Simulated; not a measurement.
## What biaxial strain +0.83 %, plane normal [111], relaxed out of plane does to MgSe

Take MgSe in the rock salt structure (space group Fm-3m, No. 225; a = 5.508 Å) as the base. Axes: x, y, z lie along the cube axes.

Perturbation: tensile biaxial strain of 0.83 % in the plane normal to [111], as in epitaxy on a mismatched substrate; the out-of-plane cell vector and the atoms relax.

All numbers come from plane-wave PAW DFT at the PBE level (unnamed code 420 eV), without spin-orbit coupling. k-mesh 10×10×10 (Γ-centred); smearing 0.05 eV (Fermi–Dirac).

```json
[
 {"quantity": "volume per atom", "base": "20.89 Å³", "changed": "21.14 Å³", "shift": "+0.25 Å³"},
 {"quantity": "space group", "base": "Fm-3m (No. 225)", "changed": "R-3m (No. 166)", "shift": "–"},
 {"quantity": "energy relative to the base (free energy F)", "base": "0 meV/atom", "changed": "+1.1 meV/atom", "shift": "+1.1 meV/atom"},
 {"quantity": "pressure (mean of the normal stresses, compression positive)", "base": "0.01 GPa", "changed": "-0.70 GPa", "shift": "-0.71 GPa"},
 {"quantity": "band gap", "base": "1.77 eV", "changed": "1.67 eV", "shift": "-0.10 eV"},
 {"quantity": "gap character", "base": "–", "changed": "indirect, Γ → F", "shift": "–"},
 {"quantity": "smallest direct gap", "base": "2.40 eV", "changed": "2.25 eV", "shift": "-0.156 eV"},
 {"quantity": "hole mass", "base": "–", "changed": "0.13 mₑ out of plane, 2.0 mₑ in plane (at Γ)", "shift": "–"},
 {"quantity": "valence-band top at Γ (three highest levels, from the VBM)", "base": "0.00, 0.00, 0.00 eV", "changed": "0.00, -0.12, -0.12 eV", "shift": "–"},
 {"quantity": "valley order (the lowest conduction-band minima on the path, energy above the VBM, named in the base's zone)", "base": "X along ⟨100⟩ 1.77 eV; Γ 2.40 eV", "changed": "X along [001] 1.67 eV; Γ 2.25 eV", "shift": "–"},
 {"quantity": "out-of-plane strain", "base": "–", "changed": "-0.45 %", "shift": "–"},
 {"quantity": "ratio −ε⊥/ε∥", "base": "–", "changed": "0.54", "shift": "–"},
 {"quantity": "mean in-plane stress (compression positive)", "base": "–", "changed": "-1.1 GPa", "shift": "–"}
]
```

Cost of the whole job for the changed cell (relaxation, final SCF and bands): roughly 40 core-seconds.

Effective masses come from finite differences of ±0.01 Å⁻¹. Whether these cells are dynamically stable was not tested. Labels are those of the standard path for the cell's own space group.
